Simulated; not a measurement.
**BaS: response to strain**

The parent structure is BaS in the rock salt structure (space group Fm-3m, No. 225; a = 6.331 Å). Axes: x, y, z lie along the cube axes.

Strains are applied to the cell and any free atomic positions relax; under biaxial strain the out-of-plane vector relaxes too.

Computed with PBEsol (plane waves to 420 eV, PAW, scalar-relativistic without spin-orbit coupling).

Notes on the quantities. energy relative to the base: free energy F.

```json
[
 {"biaxial strain, plane normal [001], relaxed out of plane (%)": "0", "energy relative to the base (meV/atom)": "0.0"},
 {"biaxial strain, plane normal [001], relaxed out of plane (%)": "0.5", "energy relative to the base (meV/atom)": "0.5"},
 {"biaxial strain, plane normal [001], relaxed out of plane (%)": "1", "energy relative to the base (meV/atom)": "2.2"},
 {"biaxial strain, plane normal [001], relaxed out of plane (%)": "1.5", "energy relative to the base (meV/atom)": "4.8"},
 {"biaxial strain, plane normal [001], relaxed out of plane (%)": "2", "energy relative to the base (meV/atom)": "?"},
 {"biaxial strain, plane normal [001], relaxed out of plane (%)": "2.5", "energy relative to the base (meV/atom)": "12.9"},
 {"biaxial strain, plane normal [001], relaxed out of plane (%)": "3", "energy relative to the base (meV/atom)": "18.1"}
]
```

Problem. Fit ΔE = Aε² + Bε³ (ε in %) to the rows shown and predict the withheld row.

Solution. Least squares on the printed values gives A = 2.28 and B = -0.089 meV/atom (largest residual 0.1 meV/atom); this predicts 8.4 meV/atom, and the run gives 8.4 meV/atom, in agreement.

Stability against distortions was not tested.

The program is an electronic-structure code.
